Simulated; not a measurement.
Start from YOF (space group P4/nmm, No. 129; a = 3.8109 Å, c = 5.4213 Å; a cell from a computed database, its experimental status unchecked).

It is then changed as follows: cell and atoms relaxed at a pressure of 0.3 GPa.

Levels (PAW): PBEsol (420 eV, without spin-orbit coupling); PBEsol+SOC (420 eV, with spin-orbit coupling).

The geometry is relaxed with PBEsol.

| Item | Result |
|---|---|
| PBEsol smallest direct gap | 5.30 eV |
| PBEsol pressure | 0.29 GPa |
| PBEsol width of the top valence band | 1.03 eV |
| PBEsol gap character | indirect, A–Z (53 % along) → Γ |

With PBEsol+SOC at the same geometry, the smallest direct gap drops by 0.02 eV (5.30 eV → 5.28 eV); the pressure hardly moves (0.29 GPa against 0.28 GPa); the width of the top valence band stays 1.03 eV; the gap character stays indirect, A–Z (53 % along) → Γ.

Single points use the geometry relaxed with PBEsol. The spin-orbit shifts are approximate. Load acts through the strain it causes; cell and atoms are relaxed under it. No phonon test of stability was made.
